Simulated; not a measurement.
Start of a relaxation of PtTe2 on PtTe2 on PtTe2 on PtTe2 (PtTe2 octahedral (1T); facing atoms over hollows or bridges):

```xyz
12
Lattice="3.9735 0.0000 0.0000 -1.9867 3.4411 0.0000 0.0000 0.0000 38.4200" Properties=species:S:1:pos:R:3 pbc="T T T"
Te     1.9867     1.1470     9.0000
Pt     0.0000     0.0000    10.3900
Te     0.0000     2.2941    11.7800
Te     1.9867     1.1470    14.8800
Pt     0.0000     0.0000    16.2700
Te     0.0000     2.2941    17.6600
Te     1.9867     1.1470    20.7600
Pt     0.0000     0.0000    22.1500
Te     0.0000     2.2941    23.5400
Te     1.9867     1.1470    26.6400
Pt     0.0000     0.0000    28.0300
Te     0.0000     2.2941    29.4200
```

The numbers are results of PBE+D3(BJ) (plane waves to 420 eV, PAW), not measurements. No spin–orbit coupling. Its k-point mesh 12×12×1, Fermi–Dirac width 0.05 eV. A dipole correction is on.

Held fixed: the whole cell; free forces relaxed under 0.012 eV/Å.

**Question.** What does it relax into, and how much energy is released?

**Answer.** The energy falls by 0.483 eV, and the end has space group P-3m1, which the start had and the run cannot lower; the largest move of an atom within the cell is 1.014 Å (Pt11).

```xyz
12
Lattice="3.9735 0.0000 0.0000 -1.9867 3.4411 0.0000 0.0000 0.0000 38.4200" Properties=species:S:1:pos:R:3 pbc="T T T"
Te     1.9867     1.1470     9.9730
Pt     0.0000     0.0000    11.4043
Te     0.0000     2.2941    12.7821
Te     1.9867     1.1470    15.2034
Pt     0.0000     0.0000    16.6023
Te     0.0000     2.2941    18.0068
Te     1.9867     1.1470    20.4132
Pt     0.0000     0.0000    21.8177
Te     0.0000     2.2941    23.2166
Te     1.9867     1.1470    25.6379
Pt     0.0000     0.0000    27.0157
Te     0.0000     2.2941    28.4470
```
